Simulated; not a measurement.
Start from CdS in the zinc blende structure (space group F-43m, No. 216; a = 5.8248 Å).

Now apply this change: every S is replaced by Se, then cell and atoms are relaxed.

Levels (PAW, earlier PAW set): PBEsol (420 eV, scalar-relativistic without spin-orbit coupling); HSE06+SOC (420 eV, with spin-orbit coupling).

The geometry is relaxed with PBEsol.

| Item | Result |
|---|---|
| PBEsol valence-band top at Γ | 0.00, 0.00, 0.00 eV |
| PBEsol lowest conduction level above the VBM at special points | Γ 0.48 eV; L 2.29 eV; X 3.01 eV |

Q: Predict the valence-band top at Γ and lowest conduction level above the VBM at special points from HSE06+SOC.

A: The valence-band top at Γ (three highest Kramers pairs, from the VBM) goes from 0.00, 0.00, 0.00 eV to 0.00, 0.00, -0.41 eV; the lowest conduction level above the VBM at special points becomes Γ 1.41 eV; L 3.24 eV; X 3.81 eV (PBEsol: Γ 0.48 eV; L 2.29 eV; X 3.01 eV). The threefold valence maximum splits by Δso ≈ 0.41 eV.

Single points use the geometry relaxed with PBEsol. The spin-orbit shifts are approximate. The levels and masses belong to the bands next to the band gap. No phonon test of stability was made.
